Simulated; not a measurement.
Band gap of NbP (I4₁md, No. 109, 4 atoms in the cell; start mp-9339) at several levels of theory

No measured value is used here.

| level (code) | value (eV) | cell (Å³/atom) |
|---|---|---|
| LDA | 0.00 | 15.32 |
| PBE+SOC | 0.00 | 15.56 |
| PBEsol+SOC | 0.00 | 15.56 |
| PBE-D4 | 0.00 | 15.67 |
| r²SCAN+SOC | 0.00 | 15.56 |
| HSE06 | 0.00 | 15.56 |
| PBE0 | 0.22 | 15.96 |

Computed values are for a static lattice. Levels without +SOC have no spin–orbit coupling; where heavier elements are present it shifts gaps, mostly down, and can invert bands. A gap of zero means that the bands touch or overlap; how far they overlap is not shown.  LDA, PBE+SOC, PBEsol+SOC, r²SCAN+SOC, HSE06: the run has no spin polarisation, so it can have missed a magnetic state. LDA, PBE-D4: the relaxation could not lower the start's symmetry, so the cell can be a saddle point above a distorted one. PBE-D4, PBE0: the gap is read on the k mesh or supercell of the run alone and can be too large. HSE06: PBE has no gap here, and a hybrid on a coarse mesh can open a false one. HSE06: the run warned that the count of filled bands differs between k points. PBE0: exact exchange on metals is sensitive to the k mesh and can open a false gap. Values are at the PBEsol cell; LDA at the level's own relaxed cell; PBE-D4 at the level's own equilibrium cell; PBE0 at the r²SCAN cell. Cutoffs and k meshes differ between the levels. The program's density-functional and Hartree–Fock values are scalar-relativistic unless marked +SOC, with PAW data made under PBE.

A start named mp-… is a Materials Project structure, which need not be a measured phase.

The program is a quantum-chemistry and plane-wave code.
